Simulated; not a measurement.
A structure of fluorite-type CoSi2 (0 0 1) on Si0.875Ge0.125, ordered (0 0 1), Al on 1 of 2 substrate sites at each interface (film strained to the substrate, started from cuts of the bulks and a machine-learned relaxation) off equilibrium:

```yaml
crystal:
  lattice:
    - [5.50034, 0.00000, 0.00613]
    - [0.00000, 5.50034, 0.05822]
    - [0.03311, 2.14464, 25.89463]
  atoms:
    - { symbol: Ge, position: [0.06400, 0.93700, 0.17009] }
    - { symbol: Si, position: [0.56321, 0.43671, 0.17151] }
    - { symbol: Al, position: [0.45680, 0.62506, 0.01909] }
    - { symbol: Si, position: [0.91092, 0.17002, 0.01806] }
    - { symbol: Si, position: [0.57481, 0.99565, 0.06393] }
    - { symbol: Si, position: [0.06362, 0.48548, 0.06384] }
    - { symbol: Si, position: [0.80733, 0.70452, 0.11671] }
    - { symbol: Si, position: [0.32116, 0.21849, 0.11675] }
    - { symbol: Ge, position: [0.06504, 0.83920, 0.38433] }
    - { symbol: Si, position: [0.56581, 0.33956, 0.38177] }
    - { symbol: Si, position: [0.31462, 0.66013, 0.22445] }
    - { symbol: Si, position: [0.81019, 0.16465, 0.22445] }
    - { symbol: Si, position: [0.56265, 0.88850, 0.27696] }
    - { symbol: Si, position: [0.06242, 0.38843, 0.27697] }
    - { symbol: Si, position: [0.81178, 0.61389, 0.32944] }
    - { symbol: Si, position: [0.31397, 0.11618, 0.32939] }
    - { symbol: Si, position: [0.33070, 0.55271, 0.43772] }
    - { symbol: Si, position: [0.80692, 0.07853, 0.43736] }
    - { symbol: Si, position: [0.57538, 0.78566, 0.49015] }
    - { symbol: Si, position: [0.07213, 0.28528, 0.49074] }
    - { symbol: Al, position: [0.93159, 0.61920, 0.54338] }
    - { symbol: Si, position: [0.25981, 0.94594, 0.53728] }
    - { symbol: Co, position: [0.59544, 0.10114, 0.77576] }
    - { symbol: Co, position: [0.09380, 0.59625, 0.77586] }
    - { symbol: Co, position: [0.09382, 0.12919, 0.67634] }
    - { symbol: Co, position: [0.58709, 0.65036, 0.67128] }
    - { symbol: Co, position: [0.59734, 0.01325, 0.97688] }
    - { symbol: Co, position: [0.08802, 0.50399, 0.97702] }
    - { symbol: Co, position: [0.09592, 0.05335, 0.87539] }
    - { symbol: Co, position: [0.59432, 0.55702, 0.87476] }
    - { symbol: Si, position: [0.84177, 0.37746, 0.72634] }
    - { symbol: Si, position: [0.34625, 0.87201, 0.72825] }
    - { symbol: Si, position: [0.34890, 0.37724, 0.72771] }
    - { symbol: Si, position: [0.84477, 0.86843, 0.72726] }
    - { symbol: Si, position: [0.32411, 0.41745, 0.63155] }
    - { symbol: Si, position: [0.81490, 0.95423, 0.62700] }
    - { symbol: Si, position: [0.84730, 0.40805, 0.63012] }
    - { symbol: Si, position: [0.37253, 0.96630, 0.62432] }
    - { symbol: Si, position: [0.84380, 0.28273, 0.92598] }
    - { symbol: Si, position: [0.34235, 0.78485, 0.92625] }
    - { symbol: Si, position: [0.35090, 0.27733, 0.93036] }
    - { symbol: Si, position: [0.84827, 0.77320, 0.93035] }
    - { symbol: Si, position: [0.34562, 0.32633, 0.82785] }
    - { symbol: Si, position: [0.84546, 0.82601, 0.82723] }
    - { symbol: Si, position: [0.84632, 0.32385, 0.82713] }
    - { symbol: Si, position: [0.34616, 0.82496, 0.82726] }
```

Method: PBE (plane waves to 420 eV, PAW). Spin–orbit coupling is left out; the runs are not spin-polarised. Its k-point mesh 5×5×1, Fermi–Dirac width 0.05 eV.

Problem. What forces act on the atoms (eV/Å, in the order given), and what is the pressure?

Solution. 
```json
[
 {"atom": "Ge1", "Fx": "0.105", "Fy": "-0.084", "Fz": "0.080"},
 {"atom": "Si2", "Fx": "0.118", "Fy": "-0.079", "Fz": "0.102"},
 {"atom": "Al3", "Fx": "0.025", "Fy": "-0.055", "Fz": "-0.053"},
 {"atom": "Si4", "Fx": "-0.098", "Fy": "0.143", "Fz": "0.195"},
 {"atom": "Si5", "Fx": "-0.166", "Fy": "-0.053", "Fz": "0.632"},
 {"atom": "Si6", "Fx": "0.092", "Fy": "0.137", "Fz": "0.684"},
 {"atom": "Si7", "Fx": "0.060", "Fy": "0.214", "Fz": "0.118"},
 {"atom": "Si8", "Fx": "-0.220", "Fy": "-0.059", "Fz": "0.094"},
 {"atom": "Ge9", "Fx": "0.124", "Fy": "-0.126", "Fz": "0.255"},
 {"atom": "Si10", "Fx": "0.035", "Fy": "-0.013", "Fz": "-0.232"},
 {"atom": "Si11", "Fx": "0.002", "Fy": "0.022", "Fz": "0.088"},
 {"atom": "Si12", "Fx": "-0.013", "Fy": "0.025", "Fz": "0.063"},
 {"atom": "Si13", "Fx": "0.046", "Fy": "-0.049", "Fz": "-0.040"},
 {"atom": "Si14", "Fx": "0.066", "Fy": "-0.008", "Fz": "-0.031"},
 {"atom": "Si15", "Fx": "-0.017", "Fy": "0.018", "Fz": "0.007"},
 {"atom": "Si16", "Fx": "0.049", "Fy": "0.026", "Fz": "0.041"},
 {"atom": "Si17", "Fx": "-0.176", "Fy": "0.130", "Fz": "0.029"},
 {"atom": "Si18", "Fx": "0.023", "Fy": "-0.150", "Fz": "0.139"},
 {"atom": "Si19", "Fx": "0.149", "Fy": "-0.036", "Fz": "-0.082"},
 {"atom": "Si20", "Fx": "0.182", "Fy": "0.062", "Fz": "-0.068"},
 {"atom": "Al21", "Fx": "-0.093", "Fy": "0.056", "Fz": "0.048"},
 {"atom": "Si22", "Fx": "-0.152", "Fy": "0.006", "Fz": "0.202"},
 {"atom": "Co23", "Fx": "0.105", "Fy": "0.061", "Fz": "0.189"},
 {"atom": "Co24", "Fx": "0.001", "Fy": "0.097", "Fz": "0.276"},
 {"atom": "Co25", "Fx": "-0.043", "Fy": "0.392", "Fz": "0.465"},
 {"atom": "Co26", "Fx": "-0.137", "Fy": "0.307", "Fz": "0.519"},
 {"atom": "Co27", "Fx": "0.249", "Fy": "-0.594", "Fz": "-0.241"},
 {"atom": "Co28", "Fx": "0.613", "Fy": "-0.242", "Fz": "-0.245"},
 {"atom": "Co29", "Fx": "-0.082", "Fy": "0.084", "Fz": "0.533"},
 {"atom": "Co30", "Fx": "0.075", "Fy": "-0.126", "Fz": "0.623"},
 {"atom": "Si31", "Fx": "-0.001", "Fy": "-0.010", "Fz": "0.118"},
 {"atom": "Si32", "Fx": "-0.144", "Fy": "-0.167", "Fz": "-0.357"},
 {"atom": "Si33", "Fx": "-0.122", "Fy": "-0.200", "Fz": "-0.151"},
 {"atom": "Si34", "Fx": "-0.086", "Fy": "-0.197", "Fz": "-0.230"},
 {"atom": "Si35", "Fx": "0.297", "Fy": "0.121", "Fz": "-0.506"},
 {"atom": "Si36", "Fx": "0.407", "Fy": "-0.183", "Fz": "-0.156"},
 {"atom": "Si37", "Fx": "-0.325", "Fy": "-0.078", "Fz": "-0.575"},
 {"atom": "Si38", "Fx": "-0.105", "Fy": "-0.106", "Fz": "-0.240"},
 {"atom": "Si39", "Fx": "-0.153", "Fy": "0.096", "Fz": "-0.566"},
 {"atom": "Si40", "Fx": "-0.151", "Fy": "0.077", "Fz": "-0.117"},
 {"atom": "Si41", "Fx": "-0.242", "Fy": "0.130", "Fz": "-0.640"},
 {"atom": "Si42", "Fx": "-0.152", "Fy": "0.278", "Fz": "-0.645"},
 {"atom": "Si43", "Fx": "-0.062", "Fy": "-0.032", "Fz": "-0.043"},
 {"atom": "Si44", "Fx": "-0.013", "Fy": "0.045", "Fz": "0.017"},
 {"atom": "Si45", "Fx": "-0.024", "Fy": "0.063", "Fz": "-0.109"},
 {"atom": "Si46", "Fx": "-0.048", "Fy": "0.056", "Fz": "-0.188"}
]
```

Pressure: -0.73 GPa.
